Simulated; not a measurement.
Here is the system:

```
CELL_PARAMETERS angstrom
     -0.10232     2.56439     2.56439
      2.56439    -0.10232     2.56439
      2.46207     2.46207     0.00000
ATOMIC_POSITIONS crystal
  Se 0.74527 0.74527 0.75473
  Be 0.00473 0.00473 0.99527
```

No spin polarisation.

Computed with plane-wave PAW DFT at the PBEsol level (unnamed code 420 eV), spin-orbit coupling left out, earlier PAW set. Γ-centred 11×11×11 mesh, Fermi–Dirac width 0.05 eV.

### Question
Predict the gap character, valence-band top at Γ, space group and pressure.

### Answer
* **Gap character**: indirect, Γ → X
* **Valence-band top at Γ (three highest levels, from the VBM)**: 0.00, -0.41, -0.65 eV
* **Space group**: Imm2 (No. 44)
* **Pressure (mean of the normal stresses, compression positive)**: 2.8 kbar

The cells carry an imposed strain or load. No phonon test of stability was made. The cell was made from BeSe in the zinc blende structure (space group F-43m, No. 216) by this change: tensor shear ε_xy = −3.99 %.
